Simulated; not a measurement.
```xyz
32
Lattice="-4.1745 4.1726 4.1745 4.1741 -4.1726 4.1741 4.1745 4.1726 -4.1745" Properties=species:S:1:pos:R:3 pbc="T T T"
Al     4.1607     2.1030    -2.0736
Ga     4.1839     0.0082     0.0094
Al     4.1885    -2.0869     2.0870
Al     2.0868     4.1612    -2.0877
Ga    -0.0099    -0.0006    -0.0004
Al     2.1010     2.1030    -0.0139
Ga     2.0875    -0.0006     2.0969
Al     4.1742     2.0857     2.0728
Al     2.0728    -2.0869     4.1742
Ga    -0.0004     4.1720    -0.0099
Ga    -0.0003     2.0731     2.0874
Ga     2.0969     4.1720     2.0875
Al     0.0003    -0.0114     4.1748
Al     2.0870     2.0857     4.1885
Ga    -2.0969     4.1808     2.0777
Ga    -2.0872     2.0731     4.1742
N      2.0479     0.0004     4.1746
N     -2.1266     2.0466     2.0480
N      2.1262     4.1361    -0.0391
N      0.0391     2.0466     4.2137
N      2.1264     2.0866     2.0863
N      0.0000     0.0004     6.2224
N     -0.0393     6.2592     0.0007
N      2.0873     0.0392    -0.0002
N     -0.0002     4.2118     2.0873
N      2.0863    -2.0860     2.1264
N      6.2612     0.0004     0.0388
N      0.0007     2.0866    -0.0393
N      2.0881     2.1240    -2.0865
N     -0.0391    -0.0365     2.1262
N      4.1735     2.1240    -0.0010
N      4.2133     0.0004     2.0866
```

The mixing enthalpy is taken against the end members in the rock salt type (which need not be the stable form of AlN and GaN), relaxed in the same cell and mesh.

These are PBE (plane waves to 420 eV, PAW) values and carry that method's errors. Spin–orbit coupling is left out; PBE gaps are too small against experiment. Its k-point mesh 3×3×3, Fermi–Dirac width 0.01 eV.

**Question.** Give the composition and order of this alloy cell, and its volume, bond lengths, mixing enthalpy and gap.

**Answer.** A 32-atom cell of (Al,Ga)N started in the rock salt structure, site fractions Al 0.500, Ga 0.500, short-range order -0.08 in the first shell of the mixed sites (0 is random, a negative value favours unlike neighbours), space group Fmm2 at the end, an ordered arrangement that its symmetry holds.
```
Item                                                                                                    Value
----------------------------------------------------------  -------------------------------------------------
volume per atom                                                                                       9.09 Å³
Al–N bonds                                                       2.068 Å on average, from 2.033 to 2.102 (48)
Ga–N bonds                                                       2.107 Å on average, from 2.077 to 2.139 (48)
mixing enthalpy per site of the mixed sublattice                                                       60 meV
departure of the mean lattice parameter from Vegard's line  under 0.15 %, inside the noise of the relaxations
PBE gap over the mesh and listed points off it                                                        1.56 eV
```
